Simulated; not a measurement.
LiCl: response to strain

Take LiCl in the rock salt structure (space group Fm-3m, No. 225) as the base.

```xyz
2
Lattice="0.0000 2.5321 2.5321 2.5321 0.0000 2.5321 2.5321 2.5321 0.0000" Properties=species:S:1:pos:R:3 pbc="T T T"
Li     0.0000     0.0000     0.0000
Cl     2.5321     2.5321     2.5321
```

Cartesian axes are those of the cell as printed.

Strains are applied to the cell and any free atomic positions relax.

Computed with PBEsol/PAW, without spin-orbit coupling.

```csv
uniaxial strain ε_zz (%),band gap (eV)
0,6.35
0.5,?
1,6.27
1.5,6.24
2,6.20
2.5,6.16
3,6.13
```

Question: Fit E_g = E₀ + Dε (ε in %) to the rows shown and predict the withheld row.

Answer: Least squares on the printed values gives E₀ = 6.35 eV, D = -73.7 meV per % of strain (largest residual 0.00 eV); this predicts 6.31 eV, and the run gives 6.31 eV, in agreement.

No phonon test of stability was made.
